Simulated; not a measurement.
Model: C(100) 2x1 dimer surface, 2 rows of 3 dimers, 6 layers, bottom layer H-capped and fixed, every top atom capped by H; cell 10.1 x 7.5 Å; about 4 Å thick over the host's atoms, 24 atoms held. These are PBE-D3(BJ) (plane waves to 420 eV, PAW) values and carry that method's errors. Sampling: 1x2x1 k points. Some slab states were started with spin and the others were run without it. Results hold for this slab, coverage and mesh. All energies are electronic energies at 0 K, without vibrations. Each state was relaxed from one prepared geometry.

One F a cell is brought to C(100)-2x1:H. Relaxed result near the molecule:

```
atom   x (Å)   y (Å)  z (Å)
-----  -----  ------  -----
C(1)   2.686   0.629  6.277
H(14)  3.273   0.636  7.882
H(30)  3.126   3.144  7.375
H(46)  3.127  -1.886  7.375
H(63)  5.665   0.629  7.372
F(a0)  3.614   0.644  8.806
```

Problem. What is the energy change on arrival against the free F and the slab before, and how much of it is dispersion?

Solution. -2.09 eV (negative: energy is released); the D3 term gives -0.06 eV of it, the free F being spin-polarised. F does not stick to the surface but abstracts H(14) from C(1): the new H(14)-F(a0) bond is 0.99 Å long, and the HF molecule sits above the dangling bond left on C(1). The energy is thus that of the abstraction, with HF still near the surface.
